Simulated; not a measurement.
Start from WSi₂ (space group I4/mmm, No. 139; a = 3.203 Å, c = 7.816 Å).

Structures relaxed with PBEsol, no spin-orbit coupling, earlier PAW set.

Base:

Simulated powder pattern, Cu Kα1, λ = 1.54056 Å (kinematic, ideal powder, no thermal factors, no anomalous dispersion; the 10 strongest lines at most, above 2 %, up to 2θ = 90°):

```json
[
 {"2θ (°)": "22.73", "I/Imax (%)": "50", "hkl": "(002)"},
 {"2θ (°)": "30.13", "I/Imax (%)": "100", "hkl": "(101)"},
 {"2θ (°)": "39.77", "I/Imax (%)": "59", "hkl": "(110)"},
 {"2θ (°)": "44.80", "I/Imax (%)": "84", "hkl": "(103)"},
 {"2θ (°)": "46.29", "I/Imax (%)": "33", "hkl": "(112)"},
 {"2θ (°)": "57.50", "I/Imax (%)": "20", "hkl": "(200)"},
 {"2θ (°)": "62.64", "I/Imax (%)": "14", "hkl": "(202)"},
 {"2θ (°)": "66.28", "I/Imax (%)": "23", "hkl": "(211)"},
 {"2θ (°)": "75.71", "I/Imax (%)": "37", "hkl": "(213)"},
 {"2θ (°)": "86.02", "I/Imax (%)": "14", "hkl": "(116)"}
]
```

Perturbation: C takes the place of Si on all its sites, then cell and atoms are relaxed.

After the change:

Simulated powder pattern, Cu Kα1, λ = 1.54056 Å (kinematic, ideal powder, no thermal factors, no anomalous dispersion; the 10 strongest lines at most, above 2 %, up to 2θ = 90°):

```csv
2θ (°),d (Å),I/Imax (%),hkl
29.91,2.985,40,(002)
33.33,2.686,100,(101)
42.47,2.127,38,(110)
52.81,1.732,34,(112)
55.31,1.660,33,(103)
61.62,1.504,13,(200)
70.00,1.343,15,(202)
71.89,1.312,24,(211)
87.46,1.114,19,(213)
87.91,1.110,9.6,(105)
```

The indices refer to each structure's own conventional cell; one index is shown for lines that coincide.

Whether these cells are dynamically stable was not tested. As relaxed here, WC2 is a hypothetical phase, not in the database extracts checked. All final runs are without spin polarisation. WC2 changed shape or symmetry markedly on relaxing and may have left the parent's structure type.
